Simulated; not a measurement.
Consider a 40-atom cell of (In,Ga)2O3 started in the bixbyite structure, site fractions In 0.625, Ga 0.375, short-range order -0.60 in the first shell of the mixed sites (0 is random, a negative value favours unlike neighbours), space group I2_13 at the end, an ordered arrangement that its symmetry holds. Its start:

```
CELL_PARAMETERS angstrom
     -4.98323     4.98323     4.98323
      4.98323    -4.98323     4.98323
      4.98323     4.98323    -4.98323
ATOMIC_POSITIONS crystal
  In 0.50000 0.00000 0.01878
  In 0.48122 0.48122 0.48122
  In 0.01878 0.50000 0.00000
  In 0.00000 0.01878 0.50000
  In 0.71535 0.46535 0.25000
  Ga 0.75000 0.27853 0.52853
  Ga 0.25000 0.22147 0.97147
  Ga 0.52853 0.75000 0.27853
  Ga 0.97147 0.25000 0.22147
  In 0.78465 0.03465 0.75000
  In 0.75000 0.78465 0.03465
  In 0.46535 0.25000 0.71535
  In 0.25000 0.71535 0.46535
  In 0.03465 0.75000 0.78465
  Ga 0.27853 0.52853 0.75000
  Ga 0.22147 0.97147 0.25000
  O  0.49184 0.22711 0.96231
  O  0.46716 0.21027 0.44218
  O  0.26809 0.02498 0.05782
  O  0.03284 0.47502 0.74311
  O  0.23191 0.28973 0.75689
  O  0.44218 0.46716 0.21027
  O  0.75689 0.23191 0.28973
  O  0.00816 0.97047 0.73527
  O  0.76473 0.73520 0.27289
  O  0.52953 0.53769 0.76480
  O  0.73527 0.00816 0.97047
  O  0.96231 0.49184 0.22711
  O  0.53769 0.76480 0.52953
  O  0.27289 0.76473 0.73520
  O  0.97047 0.73527 0.00816
  O  0.22711 0.96231 0.49184
  O  0.76480 0.52953 0.53769
  O  0.47502 0.74311 0.03284
  O  0.05782 0.26809 0.02498
  O  0.74311 0.03284 0.47502
  O  0.21027 0.44218 0.46716
  O  0.28973 0.75689 0.23191
  O  0.02498 0.05782 0.26809
  O  0.73520 0.27289 0.76473
```

The mixing enthalpy is taken against the end members in the bixbyite type (which need not be the stable form of Ga2O3), relaxed in the same cell and mesh.

These are PBE (plane waves to 420 eV, PAW) values and carry that method's errors. No spin–orbit coupling; PBE gaps are too small against experiment. Its k-point mesh 3×3×3, Fermi–Dirac width 0.01 eV.

```
end member  weight  volume per atom (Å³)  PBE gap (eV)
----------  ------  --------------------  ------------
In2O3        0.625                 13.62          0.94
Ga2O3        0.375                 10.39          2.26
```

Problem. Predict the alloy's volume, bond lengths, mixing enthalpy and gap.

Solution. 
```
Quantity                                                                                               Result
----------------------------------------------------------  -------------------------------------------------
volume per atom                                                                                      12.34 Å³
In–O bonds                                                       2.200 Å on average, from 2.142 to 2.259 (60)
Ga–O bonds                                                       2.063 Å on average, from 1.986 to 2.113 (36)
mixing enthalpy per site of the mixed sublattice                                                       84 meV
departure of the mean lattice parameter from Vegard's line  under 0.15 %, inside the noise of the relaxations
PBE gap over the mesh and listed points off it                                                        1.12 eV
```
